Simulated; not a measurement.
Consider Nb vacancy in NbAs (I4_1md), neutral cell. These are PBE, PAW (plane waves to 420 eV) values and carry that method's errors.

Cell of 48 host sites held at the relaxed PBE lattice; a 2×2×2 k-point mesh shifted by half a step; Fermi-Dirac width 0.10 eV, spin-restricted; finite-size errors left in. No zero-point or tunnelling terms. Forms of the defect that were not tried may lie lower.

Barriers: single points on a 3×4×3 k-point mesh shifted by half a step at the bands' geometries (they differ from the bands' own by up to 0.05 eV, and are uncertain by about as much).

The step: one Nb atom jumps into the vacancy from a nearby Nb site; the atom moves 3.45 Å along (0.00, -0.51, -0.25) of the unit cell; the moving atom starts with neighbours As at 2.61, 3 As at 2.63, 2 As at 2.67; 2 Nb at 3.39 Å and ends with 2 As at 2.62, 2 As at 2.63, 2 As at 2.66; 2 Nb at 3.35 Å.

Question: Predict the migration barrier of this step from PBE, PAW.

Answer: 2.88 eV forward and 2.83 eV backward. At the saddle the moving atom has neighbours 2 As at 2.49, 2 As at 2.73, 2 As at 2.85; Nb at 2.71 Å. The saddle point's order was not checked, and it lies on a symmetry element of the cell, where a band can be held.
